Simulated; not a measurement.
The parent structure is PbTe in the rock salt structure (space group Fm-3m, No. 225; a = 6.569 Å). Axes: x, y, z lie along the cube axes.

Method: PBE (PAW; 420 eV plane waves; scalar-relativistic without spin-orbit coupling), earlier PAW set.

Before the change:

The band gap comes out as 0.83 eV and the pressure is 0.00 GPa. The volume per atom comes out as 35.44 Å³ and the electron mass comes out as 0.31 mₑ along k, 0.11 mₑ across (at L).

Now apply this change: biaxial strain +0.47 %, plane normal [110], relaxed out of plane (Cartesian); in-plane vectors clamped, the third vector and the atoms free.

**Question.** Predict the new band gap, pressure, volume per atom, energy relative to the base and electron mass.

**Answer.** The band gap shrinks by 0.02 eV to 0.81 eV; the pressure (mean of the normal stresses, compression positive) goes from zero to -0.24 GPa; the volume per atom grows by 0.22 Å³, from 35.44 Å³ to 35.66 Å³; the energy goes up by 0.4 meV/atom; the electron mass goes from 0.31 mₑ along k, 0.11 mₑ across (at L) to 0.32 mₑ along k, 0.11 mₑ across (at R).

A biaxial case was relaxed in a doubled cell and then solved in the primitive one. Spin-orbit coupling, missing from the scalar runs, can matter with Pb and Te. Effective masses come from finite differences of ±0.01 Å⁻¹. Along k means along the line from Γ to the band edge. Stability against distortions was not tested.
